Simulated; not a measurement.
# How far PBE-D3(BJ) and r2SCAN+rVV10 part for Sb2Te3, isotropic strain −1.37 %

Start from Sb2Te3 in the Bi2Te3 type structure (space group R-3m, No. 166; a = 4.276 Å, c = 29.826 Å (hexagonal axes)).

(Cell as relaxed with PBE-D3(BJ).)

Levels (PAW, earlier PAW set): PBE-D3(BJ) (420 eV, no spin-orbit coupling); r2SCAN+rVV10 (500 eV, no SOC).

Each level relaxes its own structure.

```json
[
 {"base": "volume per atom", "PBE-D3(BJ)": "31.49 Å³", "r2SCAN+rVV10": "32.82 Å³"},
 {"base": "lattice parameter a", "PBE-D3(BJ)": "4.276 Å", "r2SCAN+rVV10": "4.287 Å"}
]
```

Perturbation: the cell is scaled by 0.9863 in all directions, atoms relaxed at fixed cell.

```tsv
quantity	PBE-D3(BJ)	r2SCAN+rVV10
pressure (mean of the normal stresses, compression positive)	1.9 GPa	1.6 GPa
energy relative to the base (free energy F)	+7.3 meV/atom	+6.3 meV/atom
largest internal atomic displacement	0.049 Å	0.065 Å
```

PBE-D3(BJ)'s pressure lies 0.3 GPa above r2SCAN+rVV10's; PBE-D3(BJ)'s energy relative to the base lies 1.0 meV/atom above r2SCAN+rVV10's; PBE-D3(BJ)'s largest internal atomic displacement lies 0.016 Å below r2SCAN+rVV10's. Neither level is exact; r2SCAN+rVV10 is the comparison here, not a measurement.

Whether these cells are dynamically stable was not tested. All final runs are without spin polarisation.
